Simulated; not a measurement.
A structure of CaF2-ML on HfS2 (HfS2 octahedral (1T); with S of the lower layer towards F of the upper; CaF2-ML a predicted or substrate-bound sheet, here free; layers strained to one cell) off equilibrium:

```
CELL_PARAMETERS angstrom
      3.61773     0.00000     0.00000
     -1.80887     3.13305     0.00000
      0.00000     0.00000    25.90000
ATOMIC_POSITIONS crystal
  S  0.66667 0.33333 0.34749
  Hf 0.00000 0.00000 0.40347
  S  0.33333 0.66667 0.45946
  F  0.66667 0.33333 0.57915
  Ca 0.00000 0.00000 0.61583
  F  0.33333 0.66667 0.65251
```

Method: PBE (plane waves to 420 eV, PAW). Spin–orbit coupling is left out. Its k-point mesh 9×9×1, Fermi–Dirac width 0.01 eV. A dipole correction is on.

Q: What forces act on the atoms (eV/Å, in the order given)?

A: 
| atom | Fx | Fy | Fz |
|---|---|---|---|
| S1 | 0.000 | 0.000 | -0.140 |
| Hf2 | 0.000 | 0.000 | -0.010 |
| S3 | 0.000 | 0.000 | 0.121 |
| F4 | 0.000 | 0.000 | 0.011 |
| Ca5 | 0.000 | 0.000 | 0.004 |
| F6 | 0.000 | 0.000 | 0.012 |
